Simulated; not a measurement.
## A computed series for ZnInGaO4: element substitutions

Start from an ordered model of ZnInGaO4 (space group R3m, No. 160; a = 3.315 Å, c = 25.754 Å (hexagonal axes)). Ga and Zn sit in separate layers here, while in the real crystal they share one kind of site at random.

Each row replaces one element on all its sites; cell and atoms are relaxed.

Computed with plane-wave PAW DFT at the PBEsol level (unnamed code 420 eV), no SOC, earlier PAW set.

```csv
change,band gap,shortest interatomic distance
base,1.17 eV,1.914 Å
In → Sc,2.37 eV,1.888 Å
O → Te,zero,2.594 Å
Zn → Hg,zero,1.912 Å
```

With Hg and Te present, leaving out spin-orbit coupling can change the band edges. Whether these cells are dynamically stable was not tested. As relaxed here, ScZnGaO4, ZnInGaTe4 and InGaHgO4 are model cells made by substitution, not found in the database extracts checked. The final runs are not spin-polarised. ZnInGaTe4 changed shape or symmetry markedly on relaxing and may have left the parent's structure type. The zero or small gap of ZnInGaTe4 and InGaHgO4 can change with the level of theory.
